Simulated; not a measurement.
These are PBE (plane waves to 420 eV, PAW) values and carry that method's errors.

Plane-averaged electrostatic potential energy along the normal, in eV from the Fermi level, for H on the 1x1 (100) surface of rock-salt NbC (cut with top plane C + Nb), one in a 1x1 cell, started at the site 'top C':

(z (Å), V (eV)): (5.20, 3.45); (5.49, 3.45); (5.78, 3.45); (6.07, 3.44); (6.36, 3.44); (6.64, 3.43); (6.93, 3.41); (7.22, 3.37); (7.51, 3.28); (7.80, 3.09); (8.09, 2.69); (8.38, 1.81); (8.67, -0.13); (8.96, -4.82); (9.24, -14.20); (9.53, -22.72); (9.82, -23.37); (10.11, -16.63); (10.40, -8.62); (10.69, -3.55); (10.98, -3.48); (11.27, -9.21); (11.56, -19.06); (11.84, -24.97); (12.13, -21.77); (12.42, -13.08); (12.71, -5.94); (13.00, -3.48); (13.29, -6.57); (13.58, -13.98); (13.87, -22.30); (14.16, -24.61); (14.44, -17.90); (14.73, -8.11); (15.02, -3.10); (15.31, -3.71); (15.60, -8.66); (15.89, -14.81); (16.18, -19.43); (16.47, -20.84); (16.76, -16.36); (17.04, -7.90); (17.33, -1.69); (17.62, -0.53); (17.91, -0.21); (18.20, 1.58); (18.49, 2.34); (18.78, 2.65); (19.07, 2.79); (19.36, 2.86); (19.64, 2.89); (19.93, 2.90); (20.22, 2.91); (20.51, 2.91); (20.80, 2.92); (21.09, 2.92); (21.38, 2.92); (21.67, 2.92); (21.96, 2.92); (22.24, 2.92)

Slab: 9 atoms, 6.8 Å thick at the start under the adsorbate (thin: gaps and levels are the slab's own); k 10x10x1, smearing 0.1 eV, dipole-corrected; 4 atoms held, the rest relaxed; start symmetry kept, larger cells not searched; no spin, no spin-orbit, no U, no dispersion correction. At the end it is bonded to C. In PBE it is, or lies within 0.03 eV of, the lowest of the starts that converged.

Question: The surface cell has an area of 10.06 Å². What dipole along the normal does the step between the two vacuum levels imply?

Answer: the top vacuum level lies 0.53 eV below the bottom one; p = −ε₀ A ΔV (ε₀ = 0.005526 e/(V·Å)) gives 0.03 e·Å a cell.
